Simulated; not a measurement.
Bond-angle distributions (per cent of the angles at each element, bins of 10°) of a relaxed model of amorphous C44W12 at 6.47 g/cm³. All values below come from PBE, scalar-relativistic without spin-orbit coupling (plane waves to 420 eV, PAW).

It comes from a melt-quench run on a machine-learned potential (CHGNet), relaxed afterwards by DFT. The hot cell started wider than the set density and was brought back towards it in steps. It is the lowest in DFT energy of 2 quenches. It is a model cell: composition and starting density were chosen by hand, and all elements were melted together. No dispersion term was used. Its density started from a set value of 6.30 and ended at 6.47 g/cm³. Cooling (nominally 990 K/ps over its main leg) ran many orders faster than in experiment, which tends to leave more defects and strain. A cell of this size samples the disorder only roughly. The volume was free in the relaxation, at fixed shape. Stress components on the final sampling reach 1.8 GPa. On a 2×2×2 Γ-centred mesh force components of up to 0.29 eV/Å stay, since the relaxation ran on one k-point at (1/4, 1/4, 1/4).

Neighbours within C-C 1.70 Å, C-W 2.58 Å, W-W 3.46 Å count as bonded. The table starts at 50°. Smaller angles count in the percentages but are not listed, so the column at W falls well short of 100; such narrow angles arise where two carbon atoms bonded to each other both touch the same W.

| angle (°) | at C | at W |
|---|---|---|
| 50-60 | 1 | 7 |
| 60-70 | 8 | 5 |
| 70-80 | 22 | 7 |
| 80-90 | 10 | 9 |
| 90-100 | 6 | 11 |
| 100-110 | 5 | 8 |
| 110-120 | 9 | 9 |
| 120-130 | 15 | 10 |
| 130-140 | 10 | 7 |
| 140-150 | 8 | 5 |
| 150-160 | 4 | 4 |
| 160-170 | 3 | 2 |
| 170-180 | 0 | 1 |

They go with these counts of neighbours within the cut-offs, cation contacts included: C mean 3.8, most often 4; W mean 10.1, most often 11.
